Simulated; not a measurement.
The parent structure is GeS in the GeS type structure (space group Pnma, No. 62; a = 10.661 Å, b = 3.681 Å, c = 4.356 Å; layered, stacked along the Cartesian x axis).

Level of theory: PBE-D3(BJ) (PAW, no spin-orbit coupling).

Free-standing slabs (4 atom(s) a layer) normal to the stacking axis with 15 Å of vacuum; in-plane cell relaxed.

One change was made to it. Results:

The in-plane lattice parameter a rises by 0.0100 bohr (6.957 bohr → 6.966 bohr); the band gap increases by 0.35 eV (1.24 eV → 1.59 eV); the excess energy per area of both faces (slab less bulk energy over the cell's area: twice a surface energy) amounts to 0.57 J/m².

### Question
Which change produced these results?
(A) 2 layers
(B) 1 layer
(C) 3 layers

### Answer
B, 1 layer. For comparison, the band gap in the other runs: 2 layers gives 1.52 eV; 3 layers gives 1.43 eV.

Slab and bulk use different k-meshes, which limits the precision of the excess energy. Stability against distortions was not tested. The program warned that a D3 coordination switch lies within reach, so dispersion energies are less smooth here.
